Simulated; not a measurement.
Start of a relaxation of (CdSe)6/(CdTe)4 zinc blende (001) superlattice on CdSe (CdSe held in this type, which need not be the stable form):

```xyz
20
Lattice="4.3817 0.0000 0.0000 0.0000 4.3817 0.0000 0.0000 0.0000 32.3647" Properties=species:S:1:pos:R:3 pbc="T T T"
Cd     0.0000     0.0000     0.0000
Se     2.1908     0.0000     1.5487
Cd     2.1908     2.1908     3.0974
Se     0.0000     2.1908     4.6461
Cd     0.0000     0.0000     6.1948
Se     2.1908     0.0000     7.7435
Cd     2.1908     2.1908     9.2922
Se     0.0000     2.1908    10.8409
Cd     0.0000     0.0000    12.3896
Se     2.1908     0.0000    13.9383
Cd     2.1908     2.1908    15.4870
Se     0.0000     2.1908    17.0357
Cd     0.0000     0.0000    18.5844
Te     2.1908     0.0000    20.3070
Cd     2.1908     2.1908    22.0295
Te     0.0000     2.1908    23.7520
Cd     0.0000     0.0000    25.4746
Te     2.1908     0.0000    27.1971
Cd     2.1908     2.1908    28.9196
Te     0.0000     2.1908    30.6421
```

These are PBE (plane waves to 420 eV, PAW) values and carry that method's errors. No spin–orbit coupling. Its k-point mesh 6×6×1, Fermi–Dirac width 0.01 eV.

Held fixed: cell quantities a, b, angles; free forces relaxed under 0.02 eV/Å.

Question: What does it relax into, and how much energy is released?

Answer: The energy falls by 0.069 eV, and the end has space group P-4m2, which the start had and the run cannot lower.

```xyz
20
Lattice="4.3817 0.0000 0.0000 0.0000 4.3817 0.0000 0.0000 0.0000 32.8877" Properties=species:S:1:pos:R:3 pbc="T T T"
Cd     0.0000     0.0000     0.1371
Se     2.1908     0.0000     1.6978
Cd     2.1908     2.1908     3.2561
Se     0.0000     2.1908     4.8059
Cd     0.0000     0.0000     6.3533
Se     2.1908     0.0000     7.8983
Cd     2.1908     2.1908     9.4424
Se     0.0000     2.1908    10.9865
Cd     0.0000     0.0000    12.5314
Se     2.1908     0.0000    14.0789
Cd     2.1908     2.1908    15.6287
Se     0.0000     2.1908    17.1870
Cd     0.0000     0.0000    18.7477
Te     2.1908     0.0000    20.5317
Cd     2.1908     2.1908    22.3133
Te     0.0000     2.1908    24.0997
Cd     0.0000     0.0000    25.8862
Te     2.1908     0.0000    27.6728
Cd     2.1908     2.1908    29.4591
Te     0.0000     2.1908    31.2408
```
